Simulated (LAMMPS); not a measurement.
Consider a symmetric tilt boundary about [001] in Au (fcc), boundary plane (760) of one grain on (7-60) of the other (0 K).

Method: classical force field (static), pair style eam, the elements' _u3.eam files (universal-3 set of Foiles, Baskes and Daw); code LAMMPS.

Starting crystal:

```
Au
1.0
    4.08000     0.00000     0.00000
    0.00000     4.08000     0.00000
    0.00000     0.00000     4.08000
Au
4
Cartesian
  0.00000   0.00000   0.00000
  0.00000   2.04000   2.04000
  2.04000   0.00000   2.04000
  2.04000   2.04000   0.00000
```

Question: Give the disorientation (full cubic symmetry), the boundary energy (lowest found), the excess volume as this potential yields it.

Answer: disorientation (full cubic symmetry): 8.797 °; boundary energy (lowest found): 0.324 J/m²; excess volume: 0.08 Å.
